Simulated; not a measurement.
LaIr₂ (Fd-3m), PBEsol, DFPT electron-phonon coupling, linearised Boltzmann equation run with an electronic-structure code: phonon-limited resistivity 51.4 μΩ·cm at 300 K, 70.2 μΩ·cm at 400 K.

Question: What temperature coefficient of resistance follows, and how does it compare with 1/T?

Answer: (ρ₄₀₀ − ρ₃₀₀)/(100 K × ρ₃₀₀) = 3.66×10⁻³ K⁻¹, against 1/T = 3.33×10⁻³ K⁻¹ for a resistivity proportional to T. Phonons that aren't yet fully classical at 300 K raise it a little, and electronic states that vary with energy near the Fermi level can shift it too; impurities would add a constant and lower it.

Question: What is the classical skin depth at 1 GHz (nonmagnetic, μ₀ = 1.257×10⁻⁶ H/m)?

Answer: δ = √(ρ/(π f μ₀)) = 11400 nm.

Question: Estimate the electronic thermal conductivity at 300 K by the Wiedemann-Franz law (L₀ = 2.44×10⁻⁸ W·Ω/K²).

Answer: L₀T/ρ = 2.44×10⁻⁸ × 300/(51.4×10⁻⁸) = 14.2 W/(m·K). Inelastic scattering puts the true Lorenz number somewhat under L₀ near and below the Debye temperature.

A metal at this level (no band gap). Only scattering by harmonic phonons is included (no impurities, grain boundaries, electron-electron scattering or thermal expansion). Spin-orbit coupling is left out, which matters with elements this heavy. Halving the electron mesh (20x20x20) moves the resistivity by up to 5 % at 300 K. Smearing 0.20 eV; phonons on a 3x3x3 q mesh, which this run doesn't test.

Formula and space group known from diffraction (Crystallography Open Database), not checked to be the room-temperature form: LaIr2 (Fd-3m).
